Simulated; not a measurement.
A working input for a (110) slab of SiC (cut from a parent of space group no. 186; 20 atoms in the cell) (DFT, PBE, plane waves, PAW files):

Input:
```yaml
# CSi
crystal:
  lattice:
    - [4.97663500, 0.00000000, 0.00000000]
    - [0.00000000, 5.25107700, 0.00000000]
    - [0.00000000, 0.00000000, 18.14700000]
  atoms:
    - { symbol: Si, position: [0.50040000, 0.75000000, 0.33063300] }
    - { symbol: Si, position: [0.00040000, 0.08333300, 0.33063300] }
    - { symbol: Si, position: [0.50040000, 0.25000000, 0.41531400] }
    - { symbol: Si, position: [0.00040000, 0.58333300, 0.41531400] }
    - { symbol: Si, position: [0.50040000, 0.75000000, 0.50000000] }
    - { symbol: Si, position: [0.00040000, 0.08333300, 0.50000000] }
    - { symbol: Si, position: [0.50040000, 0.25000000, 0.58468100] }
    - { symbol: Si, position: [0.00040000, 0.58333300, 0.58468100] }
    - { symbol: Si, position: [0.50040000, 0.75000000, 0.66936700] }
    - { symbol: Si, position: [0.00040000, 0.08333300, 0.66936700] }
    - { symbol: C, position: [0.12460000, 0.75000000, 0.33063300] }
    - { symbol: C, position: [0.62460000, 0.08333300, 0.33063300] }
    - { symbol: C, position: [0.12460000, 0.25000000, 0.41531400] }
    - { symbol: C, position: [0.62460000, 0.58333300, 0.41531400] }
    - { symbol: C, position: [0.12460000, 0.75000000, 0.50000000] }
    - { symbol: C, position: [0.62460000, 0.08333300, 0.50000000] }
    - { symbol: C, position: [0.12460000, 0.25000000, 0.58468100] }
    - { symbol: C, position: [0.62460000, 0.58333300, 0.58468100] }
    - { symbol: C, position: [0.12460000, 0.75000000, 0.66936700] }
    - { symbol: C, position: [0.62460000, 0.08333300, 0.66936700] }
basis:
  ecutwfc: 420.0
kpoints:
  mp_grid:
    grid: [5, 4, 1]
hamiltonian:
  xc: pbe
  pseudopotentials:
    paw: { folder: ./paw }
    kind: paw
scf:
  occupations:
    method: fermi_dirac
    width: 0.1
output:
  forces: true
  eigenvalues: true
  stress: true
```

The run converged in 10 iterations: free energy E − TS (on the zero of these files) -8860.8689 eV; gap on the k-point mesh 0.55 eV; pressure averaged over the cell with its vacuum 0.87 GPa; largest force (vector length) 2.441 eV/Å. Each of these slips is then made, one at a time:

(1)
```diff
-    grid: [5, 4, 1]
+    grid: [5, 4, 3]
```

(2)
```diff
+total_charge: 2.0
```

Question: Predict the outcome of each change.

Answer: 
(1) K-points along the vacuum direction. The run converged in 11 iterations, and against the sound input the free energy hardly moves (within 1 meV/atom), the largest force stays at 2.441 eV/Å and the gap on the mesh stays at 0.550 eV.

(2) An unintended net charge. The run converged in 13 iterations without an error; against the sound input the largest force goes from 2.441 to 1.889 eV/Å.

The starting cell comes from a database of computed structures (which also holds hypothetical and non-ambient phases and stackings), without a prior relaxation at this level. The slab is cut from that crystal, and its faces are unrelaxed. Its lattice was rescaled in the plane by a random factor within 2.5 % of one. Spin polarisation is off, though cut faces can carry moments; a gap of a slab can lie between surface states. In the base run, forces exceed 1 eV/Å.

Left out of this page: 1 run of the series stopped by limits of time or memory; 3 runs of the series outside the window shown, repeating another row's setting, or not comparable.
